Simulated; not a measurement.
The parent structure is P in the black-P type structure (space group Cmce, No. 64; a = 3.3224 Å, b = 10.1950 Å, c = 4.1630 Å; layered, stacked along the Cartesian y axis).

Structures relaxed with the program, PBE-D3(BJ), PAW, cutoff 420 eV, without spin-orbit coupling.

Base:

Simulated powder pattern, Cu Kα1, λ = 1.54056 Å (kinematic, ideal powder, no thermal factors, no anomalous dispersion; the 10 strongest lines at most, above 2 %, up to 2θ = 90°):

```csv
2θ (°),I/Imax (%),hkl
17.38,20,(020)
27.64,38,(021)
35.18,42,(040)
35.65,100,(111)
43.84,15,(131)
52.61,14,(112)
55.25,13,(200)
57.41,36,(151)
58.95,21,(132)
67.21,11,(240)
```

Perturbation: a fraction x = 0.5 of the P sites is given to Bi, ordered in a cell of 8 atoms (starting symmetry Pm) and fully relaxed.

Starting cell:

```xyz
8
Lattice="-3.7569 0.0000 0.0000 0.0000 0.0000 -4.7074 0.0000 -11.5282 0.0000" Properties=species:S:1:pos:R:3 pbc="T T T"
P     -1.8785    -4.5375    -4.3694
Bi     0.0000   -10.3016    -4.3694
Bi    -1.8785    -6.9907    -0.3380
P      0.0000    -1.2266    -0.3380
P     -1.8785   -10.3016    -2.6917
Bi     0.0000    -4.5375    -2.6917
P     -1.8785    -1.2266    -2.0157
Bi     0.0000    -6.9907    -2.0157
```

After the change:

Simulated powder pattern, Cu Kα1, λ = 1.54056 Å (kinematic, ideal powder, no thermal factors, no anomalous dispersion; the 10 strongest lines at most, above 2 %, up to 2θ = 90°):

| 2θ (°) | d (Å) | I/Imax (%) | hkl |
|---|---|---|---|
| 7.26 | 12.164 | 84 | (001) |
| 21.90 | 4.055 | 75 | (003) |
| 25.90 | 3.437 | 56 | (102) |
| 26.63 | 3.344 | 58 | (012) |
| 29.81 | 2.995 | 61 | (1 0 -3) |
| 31.29 | 2.856 | 100 | (1 1 -1) |
| 31.65 | 2.824 | 30 | (111) |
| 34.36 | 2.608 | 79 | (112) |
| 43.49 | 2.079 | 52 | (015) |
| 45.26 | 2.002 | 34 | (020) |

The indices refer to each structure's own conventional cell; one index is shown for lines that coincide. The space group is now Pm (No. 6).

These are small ordered cells, not random alloys; other orderings at the same x differ. No phonon test of stability was made. All final runs are without spin polarisation. Under x(Bi) = 0.5, 8 atoms, Pm the cell changed shape so far that it is another structure.
